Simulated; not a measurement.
The parent structure is W in the bcc (W type) structure (space group Im-3m, No. 229; a = 3.184 Å; relaxed with 0.1 eV smearing). Axes: x, y, z lie along the cube axes.

(Cell as relaxed with PBE.)

Levels (PAW): PBE (420 eV, no spin-orbit coupling); r2SCAN (500 eV, scalar-relativistic without spin-orbit coupling).

Each level relaxes its own structure.

| base | PBE | r2SCAN |
|---|---|---|
| volume per atom | 16.14 Å³ | 15.91 Å³ |
| lattice parameter a | 6.017 bohr | 5.988 bohr |
| band gap | zero | zero |

It is then changed as follows: uniaxial strain ε_yy = +2.84 %, all other strain components held at zero; the atoms relax in the strained cell.

```json
[
 {"quantity": "shortest interatomic distance", "PBE": "5.260 bohr", "r2SCAN": "?"},
 {"quantity": "stress (xx, yy, zz, yz, xz, xy; compression positive)", "PBE": "(-5.3, -13.1, -5.3, 0.0, 0.0, 0.0) GPa", "r2SCAN": "?"},
 {"quantity": "energy relative to the base (free energy F)", "PBE": "+19 meV/atom", "r2SCAN": "?"},
 {"quantity": "band gap", "PBE": "zero", "r2SCAN": "?"}
]
```

Problem. Predict the r2SCAN column.

Solution. 
- shortest interatomic distance, r2SCAN: 5.236 bohr
- stress (xx, yy, zz, yz, xz, xy; compression positive), r2SCAN: (-5.4, -14.2, -5.4, 0.0, 0.0, 0.0) GPa
- energy relative to the base (free energy F), r2SCAN: +21 meV/atom
- band gap, r2SCAN: zero

PBE's shortest interatomic distance lies 0.0247 bohr above r2SCAN's (0.5 %); PBE's energy relative to the base lies 1.3 meV/atom below r2SCAN's; the two agree on the band gap. Neither level is exact; r2SCAN is the comparison here, not a measurement.

Stability against distortions was not tested. The final runs are not spin-polarised.
